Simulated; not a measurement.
An input (PBE, without spin-orbit coupling):

Input:
```yaml
crystal:
  lattice:
    - [4.3827943416, 0, 0.0876558868]
    - [-2.1913971708, 3.7956112394, -0.0438279434]
    - [0.143087347, 0, 7.154367352]
  atoms:
    - { symbol: Cd, position: [0.3333333333, 0.6666666667, 0.0001251819] }
    - { symbol: Cd, position: [0.6666666667, 0.3333333333, 0.5001251819] }
    - { symbol: Se, position: [0.3333333333, 0.6666666667, 0.3758748181] }
    - { symbol: Se, position: [0.6666666667, 0.3333333333, 0.8758748181] }
basis: { ecutwfc: 420, ecutrho_ratio: 4, xc_grid: 2, fft_grid_basis: typed }
kpoints: { mp_grid: { grid: [9, 9, 5] } }
hamiltonian:
  xc: pbe
  dispersion: none
  pseudopotentials: { kind: paw }
scf: { occupations: { method: fermi_dirac, width: 0.05 }, convergence: { dr2_threshold: 0.0000000004 } }
relax: { f_tol: 0.005, max_steps: 50 }
output: { forces: true, stress: true }
checkpoint: { write: state.ck, write_every: 1000 }
```

Problem. Which symmetry and how many k-points will the program report, and about how many plane waves at Γ?

Solution. Space group Cc (ITA 9) with 2 operations, k-points 115 of 405, and 2341 plane waves at Γ.

The cells carry an imposed strain or load. Whether these cells are dynamically stable was not tested. The cell was made from CdSe in the wurtzite structure (space group P6_3mc, No. 186) by this change: tensor shear ε_xz = +2.00 %.
